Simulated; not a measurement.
Cell A: ZnS (zinc blende, F-43m), 2 atoms in the cell, k-point mesh 12×12×12 on the run's own vectors.
```yaml
crystal:
  lattice:
    - [0.00000, 2.72159, 2.72159]
    - [2.72159, 0.00000, 2.72159]
    - [2.72159, 2.72159, 0.00000]
  atoms:
    - { symbol: Zn, position: [0.00000, 0.00000, 0.00000] }
    - { symbol: S, position: [0.75000, 0.75000, 0.75000] }
```

Cell B: ZnS (wurtzite, P6₃mc), 4 atoms in the cell, k-point mesh 12×12×6 on the run's own vectors.
```cif
data_S2Zn2
_chemical_formula_sum 'Zn2 S2'
_space_group_name_H-M_alt 'P63mc'
_space_group_IT_number 186
_space_group_name_Hall 'P 6c -2c'
_cell_length_a 3.84468
_cell_length_b 3.84468
_cell_length_c 6.30549
_cell_angle_alpha 90.000
_cell_angle_beta 90.000
_cell_angle_gamma 120.000
loop_
_atom_site_label
_atom_site_type_symbol
_atom_site_symmetry_multiplicity
_atom_site_Wyckoff_symbol
_atom_site_fract_x
_atom_site_fract_y
_atom_site_fract_z
_atom_site_occupancy
Zn1 Zn 2 b 0.33333 0.66667 0.00017 1
S1 S 2 b 0.33333 0.66667 0.37463 1
```

Cell C: SiC (3C, zinc blende, F-43m), 2 atoms in the cell, k-point mesh 14×14×14 on the run's own vectors.
```
CELL_PARAMETERS angstrom
      0.00000     2.18969     2.18969
      2.18969     0.00000     2.18969
      2.18969     2.18969     0.00000
ATOMIC_POSITIONS crystal
  Si 0.00000 0.00000 0.00000
  C  0.75000 0.75000 0.75000
```

Cell D: AlN (zinc blende, F-43m), 2 atoms in the cell, k-point mesh 14×14×14 on the run's own vectors.
Space group F-43m (No. 216); a = b = c = 4.403 Å, α = β = γ = 90.00°

```tsv
atom	site	symmetry	x	y	z
Al	4a	-43m	0.0000	0.0000	0.0000
N	4d	-43m	0.7500	0.7500	0.7500
```
(The calculation used a cell of 2 atoms; values per cell refer to that cell.)

Cell E: AlN (wurtzite, P6₃mc), 4 atoms in the cell, k-point mesh 12×12×8 on the run's own vectors.
```cif
data_Al2N2
_chemical_formula_sum 'Al2 N2'
_space_group_name_H-M_alt 'P63mc'
_space_group_IT_number 186
_space_group_name_Hall 'P 6c -2c'
_cell_length_a 3.12976
_cell_length_b 3.12976
_cell_length_c 5.01736
_cell_angle_alpha 90.000
_cell_angle_beta 90.000
_cell_angle_gamma 120.000
loop_
_atom_site_label
_atom_site_type_symbol
_atom_site_symmetry_multiplicity
_atom_site_Wyckoff_symbol
_atom_site_fract_x
_atom_site_fract_y
_atom_site_fract_z
_atom_site_occupancy
Al1 Al 2 b 0.33333 0.66667 0.00028 1
N1 N 2 b 0.33333 0.66667 0.38182 1
```

All numbers come from an electronic-structure code, plane waves with PAW, its PAW set soft_1, cutoff 420 eV. The structures are at rest with PBE; other levels are single points on them. HSE06 runs on coarser k-point meshes, its gaps mended by the PBE difference between the two meshes. Neutral cells; Fermi-Dirac smearing of at most 0.05 eV in the solids, energies taken to zero width. The lattices are those relaxed with PBE, so at other levels the solids can be strained. A dispersion term ran beside these levels; it doesn't touch the electrons. Gaps are highest filled to lowest empty Kohn-Sham level on the run's k-point mesh, states of defects and surfaces included; edges off the mesh make the true gap smaller, and under 0.08 eV counts as none.

Problem. Rank these by band gap (eV) (highest first), as HSE06 gives it.

Solution. E (5.39), D (4.53), B (3.30), A (3.23), C (2.24)
